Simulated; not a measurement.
## The (10-10) surface of corundum in its 1x1 cell (cut with top plane 4 Al + 6 O, bottom plane 4 Al + 6 O), outermost plane spacing 0.11 Å in the ideal cut (in the relaxation 4 Al–O bonds broke)

Computed with PBE (plane waves to 420 eV, PAW).

Slab: 90 atoms, Al36O54, 11.3 Å thick at the start; k 5x2x1, smearing 0.025 eV, dipole-corrected; all atoms relaxed; held to the start's symmetry, so lower structures may exist; no spin, no spin-orbit, no U.

```json
{
 "surface energy (mean of both faces)": "2.01 J/m^2",
 "surface_energy_before_relaxation": "3.38 J/m²",
 "ionisation potential (bulk valence edge below the top vacuum level)": "8.49 eV",
 "electron affinity (the ionisation potential less the bulk band gap)": "2.64 eV",
 "energy_released_by_relaxation": "10.75 eV",
 "cost": "about 90 core-minutes (a rough figure)"
}
```
